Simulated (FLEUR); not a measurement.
**How far to go with shifted k-point meshes: C (R-3m, 2 atoms in the cell)**

```xyz
2
Lattice="0.0000 1.7924 1.7924 1.7924 0.0000 1.7924 1.7924 1.7924 0.0000" Properties=species:S:1:pos:R:3 pbc="T T T"
C      0.0289     0.0289     0.0289
C      0.8962     0.8962     0.8962
```

Computed with PBE, all-electron FLAPW (FLEUR), scalar-relativistic valence in FLEUR.

Base settings: Kmax = 4.5 1/bohr; GmaxXC = 18 1/bohr; xcFunctional = pbe; jspins = 1; l_soc = F; mode = hist; fermiSmearingEnergy = 0.00036749 Htr; mesh (inpgen div1-3) = 8 8 8; inpgen gamma flag = true; Gmax = 18 1/bohr.

In this ladder: kpt_gamma = false.

Only quantities that move along the ladder and can be compared are tabulated.

Core times come from one kind of shared machine, to one figure; runs under 30 s give none.

The starting cell has typed, rounded lattice constants, without a prior relaxation at this level. Its lattice was rescaled by up to half a per cent. One atom was moved a little off its site on purpose. Values depend on the basis (sphere radii, cutoffs, local orbitals), which need not be converged. In the base run, forces exceed 1 eV/Å.

Steps (kpt_div): 4 4 4; 6 6 6; 8 8 8; 10 10 10; 12 12 12; 14 14 14; 18 18 18; 20 20 20; 28 28 28; 34 34 34.

Q: What is the coarsest kpt_div that holds the free energy within 0.5 meV/atom of the last step, with all finer ones?

A: 6 6 6; the step before is off by 0.87 meV/atom.

```tsv
kpt_div	free energy less the last step's (meV/atom)	core time / last (rough)
4 4 4	0.87	–
6 6 6	-0.19	–
8 8 8	0.21	–
10 10 10	0.00	–
12 12 12	0.01	–
14 14 14	-0.02	0.1
18 18 18	-0.07	0.2
20 20 20	-0.04	0.1
28 28 28	-0.02	0.6
34 34 34	0.00	1
```
